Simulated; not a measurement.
# Response to strain in IrO2

Start from IrO$_{2}$ in the rutile structure (space group P4_2/mnm, No. 136; a = 4.488 Å, c = 3.162 Å). Axes: x, y, z lie along a, b, c of the conventional cell.

Strains are applied to the cell and any free atomic positions relax; under biaxial strain the out-of-plane vector relaxes too.

All numbers come from DFT with r2SCAN, PAW potentials and a 500 eV plane-wave cutoff, no SOC, earlier PAW set.

Notes on the quantities. pressure: mean of the normal stresses, compression positive.

```json
[
 {"variant": "base", "shortest interatomic distance": "1.958 Å", "pressure": "0.0 GPa"},
 {"variant": "biaxial strain +0.27 %, plane normal [001], relaxed out of plane", "shortest interatomic distance": "1.962 Å", "pressure": "-0.9 GPa"},
 {"variant": "biaxial strain +1.27 %, plane normal [001], relaxed out of plane", "shortest interatomic distance": "1.974 Å", "pressure": "-3.9 GPa"},
 {"variant": "biaxial strain +1.60 %, plane normal [001], relaxed out of plane", "shortest interatomic distance": "1.979 Å", "pressure": "-4.8 GPa"},
 {"variant": "isotropic strain −0.58 %", "shortest interatomic distance": "1.946 Å", "pressure": "5.5 GPa"},
 {"variant": "isotropic strain +1.02 %", "shortest interatomic distance": "1.980 Å", "pressure": "-8.6 GPa"}
]
```

Without a gap, meshes like the base's 11×11×15 leave anisotropic stresses uncertain by several tenths of a GPa, and small strain energies with them. Whether these cells are dynamically stable was not tested. No Hubbard U is applied, and correlation can decide whether such a compound is a metal. The final runs are not spin-polarised.
